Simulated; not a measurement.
How far PBE and r2SCAN part for CoPdO2, uniaxial strain ε_yy = +0.36 %

Consider CoPdO$_{2}$ (space group R-3m, No. 166; a = 2.862 Å, c = 17.859 Å (hexagonal axes); not spin-polarised; relaxed with 0.1 eV smearing). Axes: x lies along a and z along c of the hexagonal cell.

(Cell as relaxed with PBE.)

Levels (PAW, earlier PAW set): PBE (420 eV, spin-orbit coupling left out); r2SCAN (500 eV, without spin-orbit coupling).

Each level relaxes its own structure.

```
base                      PBE    r2SCAN
-------------------  --------  --------
volume per atom      10.56 Å³  10.23 Å³
lattice parameter a   2.862 Å   2.825 Å
band gap                 zero      zero
```

It is then changed as follows: uniaxial strain ε_yy = +0.36 %, all other strain components held at zero; the atoms relax in the strained cell.

```csv
quantity,PBE,r2SCAN
shortest interatomic distance,1.913 Å,___
"stress (xx, yy, zz, yz, xz, xy; compression positive)","(-0.4, -1.1, -0.5, 0.0, 0.0, 0.0) GPa",___
energy relative to the base (free energy F),+0.1 meV/atom,___
```

Problem. What does r2SCAN give?

Solution. 
- shortest interatomic distance, r2SCAN: 1.893 Å
- stress (xx, yy, zz, yz, xz, xy; compression positive), r2SCAN: (-0.5, -1.2, -0.5, 0.0, 0.0, 0.0) GPa
- energy relative to the base (free energy F), r2SCAN: +0.1 meV/atom

PBE's shortest interatomic distance lies 0.020 Å above r2SCAN's (1.0 %); the two agree on the energy relative to the base. Neither level is exact; r2SCAN is the comparison here, not a measurement.

Stability against distortions was not tested. Starting moments died away, wholly or in part, for the base; another magnetic solution may exist. No Hubbard U is applied and the magnetic state is the run's own (CoPdO2 not spin-polarised; CoPdO2 non-magnetic); small cells can't hold the antiferromagnetic order that many such compounds have, so gaps and moments can be off. The final runs are not spin-polarised. An odd electron count without spin: CoPdO2.
